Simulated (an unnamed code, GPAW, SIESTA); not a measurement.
Code comparison for ZnS (P6_3mc, 8 atoms in the cell)

Self-consistent single point.

```yaml
crystal:
  lattice:
    - [3.80895, 0.00000, 0.00000]
    - [-1.90447, 3.29865, 0.00000]
    - [0.00000, 0.00000, 12.45260]
  atoms:
    - { symbol: Zn, position: [0.66667, 0.33333, 0.74993] }
    - { symbol: Zn, position: [0.33333, 0.66667, 0.24993] }
    - { symbol: Zn, position: [0.00000, 0.00000, 0.50000] }
    - { symbol: Zn, position: [0.00000, 0.00000, 0.00000] }
    - { symbol: S, position: [0.66667, 0.33333, 0.93773] }
    - { symbol: S, position: [0.33333, 0.66667, 0.43773] }
    - { symbol: S, position: [0.00000, 0.00000, 0.68734] }
    - { symbol: S, position: [0.00000, 0.00000, 0.18734] }
```

Shared settings, as the unnamed code writes them: kpoints.mp_grid.grid = 7 7 2; scf.occupations.method = fixed. Potentials and cutoffs stand in the table.

```
code                                                                                                                        model  pressure (GPa)  largest force (eV/Å)  gap on the mesh (eV)       cutoff
------  -------------------------------------------------------------------------------------------------------------------------  --------------  --------------------  --------------------  -----------
GPAW                                                                               PBE+U, GPAW PAW datasets PBE (gpaw-data 1.0.1)            1.96                 0.015                 2.602       800 eV
unnamed                                                                                                          PBE+U, PAW files            3.07                 0.015                 2.374       420 eV
SIESTA  GGA PBE+U, numerical atomic orbitals DZP, PseudoDojo PBE standard norm-conserving potentials (rewritten from UPF to PSML)            3.06                 0.023                 2.884  grid 350 Ry
```

Size of the force on each atom (eV/Å): Sizes of forces hide their directions.

```csv
code,Zn1,Zn2,Zn3,Zn4,S5,S6,S7,S8
GPAW,0.015,0.015,0.004,0.004,0.010,0.010,0.002,0.002
unnamed code,0.015,0.015,0.007,0.007,0.015,0.015,0.006,0.006
SIESTA,0.010,0.010,0.002,0.002,0.013,0.013,0.023,0.023
```

Hubbard term: [{species: Zn, l: d, u_eff: 8.0}] eV.

Gaps are read on the mesh.

On the unnamed code's run: spin polarisation is off. The U value is a test value.

The spread over the programs that give each value: pressure within 1.11 GPa; largest force within 0.008 eV/Å; gap on the mesh within 0.510 eV.

SIESTA uses small atom-centred bases, whose incompleteness enters pressures, forces and empty levels differently from a plane-wave cutoff. The unnamed code's pressure is given at a fixed set of plane waves, as the other plane-wave codes print theirs; with its correction for the finite basis it is 3.15 GPa. The same U acts on different projectors in each program, which moves gaps, moments and pressures. In the gap, SIESTA (by 0.396) lies more than 0.12 eV from the median of the plane-wave programs.

The starting cell comes from a database of computed structures (which also holds hypothetical and non-ambient phases and stackings), without a prior relaxation at this level.

Keys are those of the unnamed code.
